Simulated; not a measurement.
Registries of AlN-ML on WS2 (WS2 trigonal-prismatic (1H); AlN-ML a predicted or substrate-bound sheet, here free; layers strained to one cell); energies are over the lowest registry tried, which need not be among these:

A. parallel, no shift; facing N atop S
B. parallel, shifted by (2/3,1/3); facing atoms over hollows or bridges
C. parallel, shifted by (1/3,2/3); facing Al atop S

All values below come from PBE+D3(BJ) (plane waves to 420 eV, PAW). No spin–orbit coupling; with elements this heavy it can move edges by tenths of an eV. A dipole correction is on.

Q: Order them by energy over the lowest registry, lowest first.

A: C (0.0 meV/Å²), B (8.1 meV/Å²), A (16.3 meV/Å²)
